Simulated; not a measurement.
What biaxial strain −1.42 %, plane normal [001], relaxed out of plane does to PbTiO3

Consider PbTiO$_{3}$ (space group P4mm, No. 99; a = 3.860 Å, c = 4.260 Å). Axes: x, y, z lie along a, b, c of the conventional cell.

The change: compressive biaxial strain of 1.42 % in the plane normal to [001], as in epitaxy on a mismatched substrate; the out-of-plane cell vector and the atoms relax.

The values are results of DFT with PBEsol, PAW potentials and a 420 eV plane-wave cutoff, without spin-orbit coupling, not measurements. Settings: 9×9×8 k-points, 0.05 eV Fermi–Dirac smearing.

```json
[
 {"quantity": "space group", "base": "P4mm (No. 99)", "changed": "P4mm (No. 99)", "shift": "–"},
 {"quantity": "shortest interatomic distance", "base": "1.762 Å", "changed": "1.750 Å", "shift": "-0.0112 Å"},
 {"quantity": "band gap", "base": "1.70 eV", "changed": "1.73 eV", "shift": "+0.038 eV"},
 {"quantity": "gap character", "base": "indirect, X → Z", "changed": "indirect, X → Z", "shift": "–"},
 {"quantity": "smallest direct gap", "base": "2.36 eV", "changed": "2.80 eV", "shift": "+0.44 eV"},
 {"quantity": "width of the top valence band", "base": "1.52 eV", "changed": "1.61 eV", "shift": "+0.09 eV"},
 {"quantity": "out-of-plane strain", "base": "–", "changed": "+5.12 %", "shift": "–"},
 {"quantity": "ratio −ε⊥/ε∥", "base": "–", "changed": "3.60", "shift": "–"},
 {"quantity": "mean in-plane stress (compression positive)", "base": "–", "changed": "+1.3 GPa", "shift": "–"}
]
```

Spin-orbit coupling, missing from the scalar runs, can matter with Pb. No phonon test of stability was made. The final runs are not spin-polarised.
